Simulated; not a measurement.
**PbTe under a change: biaxial strain +0.47 %, plane normal [110], relaxed out of plane**

Base system: PbTe in the rock salt structure (space group Fm-3m, No. 225; a = 6.570 Å). Axes: x, y, z lie along the cube axes.

It is then changed as follows: tensile biaxial strain of 0.47 % in the plane normal to [110], as in epitaxy on a mismatched substrate; the out-of-plane cell vector and the atoms relax.

The values are results of PBE (PAW; 420 eV plane waves; spin-orbit coupling left out), not measurements. Settings: 9×9×9 k-points, 0.05 eV Fermi–Dirac smearing.

| quantity | base | changed | shift |
|---|---|---|---|
| volume per atom | 35.44 Å³ | 35.66 Å³ | +0.22 Å³ |
| space group | Fm-3m (No. 225) | Immm (No. 71) | – |
| shortest interatomic distance | 3.285 Å | 3.287 Å | +0.002 Å |
| energy relative to the base (free energy F) | 0 meV/atom | +0.4 meV/atom | +0.4 meV/atom |
| pressure (mean of the normal stresses, compression positive) | -0.01 GPa | -0.24 GPa | -0.23 GPa |
| band gap | 0.83 eV | 0.80 eV | -0.024 eV |
| gap character | – | indirect, S → R | – |
| electron mass | 0.31 mₑ along k, 0.11 mₑ across (at L) | 0.32 mₑ along k, 0.11 mₑ across (at R) | – |
| out-of-plane strain | – | -0.32 % | – |
| mean in-plane stress (compression positive) | – | -0.4 GPa | – |

Final structure (turned so that z lies along the plane normal):

```yaml
crystal:
  lattice:
    - [0.00000, 0.00000, -4.63048]
    - [-2.33365, 3.30027, -2.31524]
    - [2.33365, 3.30027, -2.31524]
  atoms:
    - { symbol: Pb, position: [0.50000, 0.50000, 0.50000] }
    - { symbol: Te, position: [0.00000, 0.00000, 0.00000] }
```

Cost of the whole job for the changed cell (relaxation, final SCF and bands): around 90 core-seconds (rough).

A biaxial case was relaxed in a doubled cell and then solved in the primitive one. With Pb and Te present, leaving out spin-orbit coupling can change the band edges. Masses are band curvatures over ±0.01 Å⁻¹ around the edge. Along k means along the line from Γ to the band edge. No phonon test of stability was made. k-point labels follow each cell's own Brillouin zone.
